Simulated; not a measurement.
**VN (model structure, started from the litharge type, P4/mmm, No. 123, 2 atoms in the primitive cell, whose a is given; run in a doubled cell of 4 atoms): lattice parameter a by level of theory**

No measured value is used here.

```csv
level (code),value (Å)
PBE,2.743
PBEsol,2.719
PBE-D3(BJ),2.728
```

PBE, PBEsol, PBE-D3(BJ): the starting moments vanished in the run, and other orders were not tried. The program's density-functional and Hartree–Fock values are scalar-relativistic unless marked +SOC, with PAW data made under PBE.

A model structure was made by putting elements into a prototype or built by hand; it is no filed structure, need not be a known phase, and can be a saddle point held by its symmetry.

The program is an electronic-structure code.
